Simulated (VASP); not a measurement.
## MgO: transverse stress against strain

MgO (rock salt, Fm-3m, 8.906 Å³/atom and stress up to 0.23 GPa in the relaxed cell, cube axes along x, y and z) under an equal strain ε along x and y, with z held. LDA in VASP (plane waves, PAW), 600 eV, 12×12×12 Γ-centred mesh, Gaussian smearing 0.05 eV; ions are relaxed, or left where forces stay under 0.02 eV/Å, within the symmetry of each cell. Stress is positive for a compressed cell.

Here s stands for strain and y for stress zz.

| strain (%) | stress zz (GPa) |
|---|---|
| -3.00 | ? |
| -1.50 | 2.78 |
| -1.00 | 1.75 |
| -0.50 | 0.75 |
| 0.00 | -0.23 |
| 0.50 | -1.19 |
| 1.00 | -2.13 |
| 1.50 | -3.06 |

Q: Using a straight line, estimate the missing y at s = -3.00 from the other rows, showing the fit.

A: Means: s 0, y -0.190. About the means, the sum of products is -13.610 and the sum of squares of s is 7.0000; the slope is their ratio. Least squares gives y = -0.190 - 1.9443·s. Residuals (row less fit): 0.054, -0.004, -0.032, -0.040, -0.028, 0.004, 0.046; standard error 0.041 (degrees of freedom: 5). The slope gives the elastic constant 2C12 = 194 ± 2 GPa (± standard error of the fit, which holds the terms cut off). At the withheld row, y = -0.190 - 1.9443 × (-3.0) = 5.643 GPa. The calculation gives 5.97 GPa, 0.327 GPa above the prediction (3.6 % of the range of y in the table). The row lies outside the fitted rows, so this is an extrapolation. From the scatter of the fitted rows alone, a prediction at this place has a standard error of 0.064 GPa, so the miss is 5.1 times that.

A polynomial of degree 2 through the 12 other runs of the series gives 5.96 there, so most of the miss is curvature that the fit leaves out. Rows are the converged runs of the series near zero and its far end, less any whose ions stayed unrelaxed beside relaxed ones; series whose fitted rows scatter by over a few per cent of the range, as at a crossing or softening among them, aren't shown in this form. Most that stay on the fit to the last digits aren't either.
